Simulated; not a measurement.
Surface energy of the (0001) surface of WC-type MoN in its 1x1 cell (cut with top plane Mo, bottom plane N), outermost plane spacing 1.43 Å in the ideal cut, worked from total energies, which count from the potentials' own zero.

All values below come from PBE (plane waves to 420 eV, PAW).

Set-up: 10 atoms, Mo5N5, 12.8 Å thick at the start; mesh 15x15x1; 0.1 eV smearing; dipole correction on; all atoms relaxed; held to the start's symmetry, so lower structures may exist; no spin, no spin-orbit, no U.

```tsv
quantity	value
slab, Mo5N5	-26701.2264 eV
bulk cell, MoN, on the slab's in-plane mesh	-5340.6368 eV
area of one face	7.141 Å²
```

**Question.** What surface energy follows, as the mean over the slab's two faces?

**Answer.** the slab holds N = 5 bulk cells, so E(slab) − N·E(bulk) = 1.958 eV. Divided by 2A = 14.28 Å² this is 137.1 meV/Å², and with 1 eV/Å² = 16.02 J/m², γ = 2.20 J/m².
